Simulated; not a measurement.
What Ti → Ca does to TiC

Consider TiC in the rock salt structure (space group Fm-3m, No. 225; a = 4.293 Å).

One thing is altered: full substitution Ti → Ca, then cell and atoms are relaxed.

Level of theory: PBEsol, PAW, 420 eV (no spin-orbit coupling), earlier PAW set. Settings: 16×16×16 k-points, 0.05 eV Fermi–Dirac smearing, for the changed cell.

| quantity | base | changed | shift |
|---|---|---|---|
| volume per atom | 9.89 Å³ | 17.10 Å³ | +7.21 Å³ |
| density | 5.03 g/cm³ | 2.53 g/cm³ | -2.50 g/cm³ |
| lattice parameter a | 4.293 Å | 5.152 Å | +0.859 Å |
| space group | Fm-3m (No. 225) | Fm-3m (No. 225) | – |
| shortest interatomic distance | 2.146 Å | 2.576 Å | +0.430 Å |
| band gap | zero | zero | – |

No phonon test of stability was made. As relaxed here, CaC is a hypothetical phase, not in the database extracts checked. The final runs are not spin-polarised.
